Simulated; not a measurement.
This concerns the surface energy of the clean, stoichiometric Al2O3(0001) slab ending in one Al per cell on each face, the mean of its two faces. Reaction: 6 Al2O3 (corundum) → cell A.

Cell A: a slab of Al2O3 (corundum, R-3c) cut along (0001), 30 atoms, hexagonal cell of 4.81 Å (20.0 Å²), symmetry P-3, 11.1 Å thick under 17 Å of vacuum, in-plane vectors held at the crystal's; planes from bottom to top: AlO3 | Al2 | O3 | Al × 2 | O3 | Al × 2 | O3 | Al × 2 | O3 | Al2 | AlO3; outermost Al, relaxed inward almost into the O planes: one on each face, bound to 3 O at 1.70 Å; spin state with PBE: run without spin, k-point mesh 7×7×1.
```xyz
30
Lattice="4.8087 0.0000 0.0000 -2.4044 4.1645 0.0000 0.0000 0.0000 28.6309" Properties=species:S:1:pos:R:3 pbc="T T T"
Al     0.0000     0.0000    16.2677
Al     2.4044     1.3882    16.7209
Al     0.0000     2.7763    14.5785
Al     0.0000     2.7763    18.6326
Al     2.4044     1.3882    19.8832
Al     0.0000     2.7763     8.7476
Al     0.0000     0.0000    18.9031
Al     0.0000     0.0000     9.7278
Al     0.0000     2.7763    11.9100
Al     0.0000     0.0000    12.3632
Al     2.4044     1.3882     9.9982
Al     2.4044     1.3882    14.0524
O      3.3123     0.0046    17.6125
O      3.8774     1.3828    15.4078
O     -1.6601     2.8662    17.6125
O      1.6725     2.6665    15.4078
O      0.7523     1.2937    17.6125
O      1.6632     0.1151    15.4078
O      0.8856     1.3245     8.8504
O      1.5188     2.8400    19.7805
O      3.2189     0.1047     8.8504
O     -0.8146     4.0598    19.7805
O      3.1086     2.7353     8.8504
O     -0.7042     1.4292    19.7805
O     -1.4730     2.7817    13.2231
O      1.4965    -0.0046    11.0184
O      0.7319     1.4980    13.2231
O     -0.7442     1.2983    11.0184
O      0.7412     4.0494    13.2231
O      1.6521     2.8708    11.0184
```

Reference: Al2O3 (corundum, R-3c), 10 atoms in the cell, a perfect crystal on lattice vectors that match the other cells', k-point mesh 7×7×7 on the run's own vectors.

Plane-wave PAW calculations with the program, its default PAW set, cutoff 420 eV, 500 eV for r2SCAN. The structures are at rest with PBE, within the held lattices; other levels are single points on them. HSE06 runs on coarser k-point meshes, mended by the PBE difference between the two meshes. Neutral cells; Fermi-Dirac smearing of at most 0.05 eV in the solids, energies taken to zero width. The lattices are those relaxed with PBE, so at other levels the solids can be strained, which adds to the spread. Larger cells are relaxed from a start prepared with the learned potential CHGNet till forces fall under 0.03 eV/Å, which some starts already meet. A dispersion term (D3(BJ), or D4 for r2SCAN) was computed beside these levels and is taken off wherever the name lacks it. No zero-point or thermal terms. Cells are local rest points, mostly with their start's symmetry. Values are for these cell sizes. Cell A has symmetry P-3 and got no random move, so less symmetric positions, which may lie lower, weren't tried.

### Question
What value does PBE give?

### Answer
1.53 J/m², for 6 Al2O3 (corundum) → cell A.

### Question
How does the value move with the functional?

### Answer
| Level | value (J/m²) | less PBE |
|---|---|---|
| r2SCAN | 1.75 | 0.22 |
| HSE06 | 1.60 | 0.07 |

The levels span 0.22 J/m², from PBE (1.53) to r2SCAN (1.75).
